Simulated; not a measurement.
Base system: Pd in the fcc (Cu type) structure (space group Fm-3m, No. 225; a = 3.945 Å; relaxed with 0.1 eV smearing). Axes: x, y, z lie along the cube axes.

Calculations: Kohn–Sham DFT with the PBE functional, run with PAW and 420 eV plane waves, scalar-relativistic without spin-orbit coupling, earlier PAW set.

Strains are applied to the cell and any free atomic positions relax; under biaxial strain the out-of-plane vector relaxes too.

One change was made to it. Results:

| quantity | base | after |
|---|---|---|
| energy relative to the base (free energy F) | 0 meV/atom | +6.4 meV/atom |
| shortest interatomic distance | 2.790 Å | 2.755 Å |

Name the change that was made.
A. biaxial strain −1.19 %, plane normal [111], relaxed out of plane
B. isotropic strain +3.16 %
C. uniaxial strain ε_xx = −2.50 %
D. isotropic strain +2.93 %

C, uniaxial strain ε_xx = −2.50 %. For comparison, the energy relative to the base in the other runs: isotropic strain +2.93 % gives +54 meV/atom; biaxial strain −1.19 %, plane normal [111], relaxed out of plane gives +3.9 meV/atom; isotropic strain +3.16 % gives +62 meV/atom.

No phonon test of stability was made. All final runs are without spin polarisation. Pd lies near a magnetic instability that expansion can trigger; it was not tested.
